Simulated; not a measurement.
**GaCuSe2: carrier doping**

Take GaCuSe2 in the chalcopyrite structure (space group I-42d, No. 122; a = 5.608 Å, c = 11.098 Å) as the base.

Carriers are added at fixed cell with a uniform background; the Fermi–Dirac width is that of 300 K.

Level of theory: r2SCAN, spin-orbit coupling left out.

Notes on the quantities. Fermi level from band edge: Fermi level relative to the doped band's edge (positive inside the band; to 0.05 eV).

```csv
variant,Fermi level from band edge,largest internal atomic displacement,gap between the host's bands
undoped,–,–,0.57 eV
electrons 2.0×10^21 cm⁻³,+1.10 eV,0.017 Å,0.51 eV
electrons 5.0×10^21 cm⁻³,+1.30 eV,0.047 Å,0.42 eV
electrons 7.0×10^21 cm⁻³,___,___,___
electrons 1.0×10^22 cm⁻³,+1.50 eV,0.102 Å,0.24 eV
holes 2.0×10^21 cm⁻³,+0.30 eV,–,0.67 eV
holes 5.0×10^21 cm⁻³,+0.45 eV,0.020 Å,0.81 eV
holes 7.0×10^21 cm⁻³,+0.55 eV,0.027 Å,0.89 eV
holes 1.0×10^22 cm⁻³,+0.65 eV,0.036 Å,1.01 eV
```

Fill in the withheld entries from the trend.


- electrons 7.0×10^21 cm⁻³, Fermi level from band edge: +1.40 eV
- electrons 7.0×10^21 cm⁻³, largest internal atomic displacement: 0.067 Å
- electrons 7.0×10^21 cm⁻³, gap between the host's bands: 0.35 eV

Carriers are added with a uniform compensating background; total energy and stress of such cells depend on the potential's zero and are not compared; many-body gap narrowing is missing at this level. No phonon test of stability was made. All final runs are without spin polarisation.
